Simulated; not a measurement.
The parent structure is WS$_{2}$ in the 2H-MoS2 type structure (space group P6_3/mmc, No. 194; a = 3.1703 Å, c = 12.4930 Å; layered, stacked along the Cartesian z axis).

Structures relaxed with Kohn–Sham DFT with the r2SCAN+rVV10 functional, run with PAW and 500 eV plane waves, no spin-orbit coupling, earlier PAW set.

Base:

Simulated powder pattern, Cu Kα, λ = 1.54184 Å (kinematic, ideal powder, no thermal factors, no anomalous dispersion; the 8 strongest lines at most, above 2 %, up to 2θ = 90°):

| 2θ (°) | I/Imax (%) | hkl |
|---|---|---|
| 14.18 | 100 | (002) |
| 32.61 | 20 | (100) |
| 33.42 | 33 | (101) |
| 35.72 | 17 | (102) |
| 39.31 | 61 | (103) |
| 49.31 | 31 | (105) |
| 58.20 | 15 | (110) |
| 60.23 | 15 | (112) |

It is then changed as follows: every S is replaced by Ir, then cell and atoms are relaxed.

### Question
Where do the lines fall after the change?

### Answer

Simulated powder pattern, Cu Kα, λ = 1.54184 Å (kinematic, ideal powder, no thermal factors, no anomalous dispersion; the 8 strongest lines at most, above 2 %, up to 2θ = 90°):

```json
[
 {"2θ (°)": "37.67", "d (Å)": "2.388", "I/Imax (%)": "24", "hkl": "(100)"},
 {"2θ (°)": "40.70", "d (Å)": "2.217", "I/Imax (%)": "26", "hkl": "(006)"},
 {"2θ (°)": "43.02", "d (Å)": "2.103", "I/Imax (%)": "100", "hkl": "(103)"},
 {"2θ (°)": "56.65", "d (Å)": "1.625", "I/Imax (%)": "15", "hkl": "(106)"},
 {"2θ (°)": "67.99", "d (Å)": "1.379", "I/Imax (%)": "18", "hkl": "(110)"},
 {"2θ (°)": "75.67", "d (Å)": "1.257", "I/Imax (%)": "19", "hkl": "(109)"},
 {"2θ (°)": "82.36", "d (Å)": "1.171", "I/Imax (%)": "21", "hkl": "(116)"},
 {"2θ (°)": "83.92", "d (Å)": "1.153", "I/Imax (%)": "16", "hkl": "(203)"}
]
```

The indices refer to each structure's own conventional cell; one index is shown for lines that coincide.

Whether these cells are dynamically stable was not tested. As relaxed here, Ir2W is a hypothetical phase, not in the database extracts checked. The final runs are not spin-polarised. Ir2W changed shape or symmetry markedly on relaxing and may have left the parent's structure type.
